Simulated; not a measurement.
An input (PBE (PAW, spin-orbit coupling left out)):

Input:
```yaml
crystal:
  lattice:
    - [0, 1.9354236665, 1.9354236665]
    - [1.9418105646, 0, 1.9354236665]
    - [1.9418105646, 1.9354236665, 0]
  atoms:
    - { symbol: Ir, position: [0, 0, 0] }
basis: { ecutwfc: 420, ecutrho_ratio: 4, xc_grid: 2, fft_grid_basis: typed }
kpoints: { mp_grid: { grid: [21, 21, 21] } }
hamiltonian:
  xc: pbe
  dispersion: none
  pseudopotentials: { kind: paw }
scf: { occupations: { method: fermi_dirac, width: 0.05 }, convergence: { dr2_threshold: 0.0000000001 } }
relax: { f_tol: 0.005, max_steps: 50 }
output: { forces: true, stress: true }
checkpoint: { write: state.ck, write_every: 1000 }
```

**Question.** Which set-up lines will the program print for symmetry, k-points, plane waves at Γ and bands?

**Answer.** Space group I4/mmm (ITA 139) with 16 operations, k-points 726 of 9261, 283 plane waves at Γ, 13 bands.

**Question.** And the final pressure?

**Answer.** -1.13 GPa (compression positive).

Relaxations can't break the symmetry they start with, and stability was not tested.
